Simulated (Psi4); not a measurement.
Psi4 1.11, PBE0/def2-svpd, scf_type pk: ethylene carbonate (O=C1OCCO1), 10 atoms. The geometry is a generated start, not checked to be a minimum at this level.

```json
{
 "task": "energy",
 "method": "pbe0",
 "basis": "def2-svpd",
 "memory": "7 GB",
 "e_convergence": "1e-08",
 "d_convergence": "1e-07",
 "guess": "auto, which took SAD (default)",
 "diis_max_vecs": "10 (default)",
 "scf_initial_accelerator": "adiis (default)",
 "dft_radial_points": "75 (default)",
 "dft_spherical_points": "302 (default)",
 "basis_functions": "161",
 "grid_points": "214100"
}
```

```xyz
10

O      2.6833    -0.1393    -0.0221
C      1.5009    -0.0784    -0.0124
O      0.6822    -1.1452     0.0592
C     -0.6715    -0.7372     0.0302
C     -0.5925     0.8026    -0.0186
O      0.7973     1.0677    -0.0720
H     -1.1753    -1.1094     0.9281
H     -1.1496    -1.1640    -0.8581
H     -1.0662     1.2260    -0.9098
H     -1.0084     1.2773     0.8756
```

The reference run uses exact four-centre integrals (scf_type = pk). Single runs; times are not shown.

Settings tried, all else as in the reference:
- scf_type = dfdirj+cosx, cosx_radial_points_final = 25, cosx_spherical_points_final = 50
- scf_type = dfdirj+cosx
- scf_type = dfdirj+snlink
- scf_type = dfdirj+cosx, cosx_radial_points_final = 50, cosx_spherical_points_final = 194
- scf_type = cd, cholesky_tolerance = 0.0001 (default)
- scf_type = cd, cholesky_tolerance = 0.01
- scf_type = cd, cholesky_tolerance = 0.001
- scf_type = dfdirj+cosx, cosx_radial_points_final = 75, cosx_spherical_points_final = 302
- scf_type = mem_df
- scf_type = cd, cholesky_tolerance = 1e-05
- scf_type = cd, cholesky_tolerance = 1e-06
- scf_type = dfdirj+link

### Question
Sort the settings: which keep to the reference within 1.0 meV/atom in energy, and which don't?

### Answer
Within it: scf_type = mem_df; scf_type = cd, cholesky_tolerance = 1e-06; scf_type = cd, cholesky_tolerance = 1e-05; scf_type = dfdirj+cosx, cosx_radial_points_final = 75, cosx_spherical_points_final = 302; scf_type = dfdirj+cosx, cosx_radial_points_final = 50, cosx_spherical_points_final = 194; scf_type = dfdirj+link; scf_type = dfdirj+snlink; scf_type = dfdirj+cosx; scf_type = cd, cholesky_tolerance = 0.0001 (default). Outside: scf_type = dfdirj+cosx, cosx_radial_points_final = 25, cosx_spherical_points_final = 50; scf_type = cd, cholesky_tolerance = 0.001; scf_type = cd, cholesky_tolerance = 0.01.

```tsv
setting	energy against the reference
scf_type = mem_df	−0.032 meV/atom
scf_type = cd, cholesky_tolerance = 1e-06	−0.037 meV/atom
scf_type = cd, cholesky_tolerance = 1e-05	−0.098 meV/atom
scf_type = dfdirj+cosx, cosx_radial_points_final = 75, cosx_spherical_points_final = 302	−0.33 meV/atom
scf_type = dfdirj+cosx, cosx_radial_points_final = 50, cosx_spherical_points_final = 194	−0.33 meV/atom
scf_type = dfdirj+link	−0.34 meV/atom
scf_type = dfdirj+snlink	−0.34 meV/atom
scf_type = dfdirj+cosx	−0.49 meV/atom
scf_type = cd, cholesky_tolerance = 0.0001 (default)	−0.52 meV/atom
scf_type = dfdirj+cosx, cosx_radial_points_final = 25, cosx_spherical_points_final = 50	−1.5 meV/atom
scf_type = cd, cholesky_tolerance = 0.001	−3.6 meV/atom
scf_type = cd, cholesky_tolerance = 0.01	+8.5 meV/atom
```

Total energies are compared; such shifts often cancel in part in energy differences. The DFDIRJ builders fit J, which adds its shift to that of exchange. Psi4 runs the final COSX grid once, on the density of the start grid. The tolerance is a choice made for this comparison.
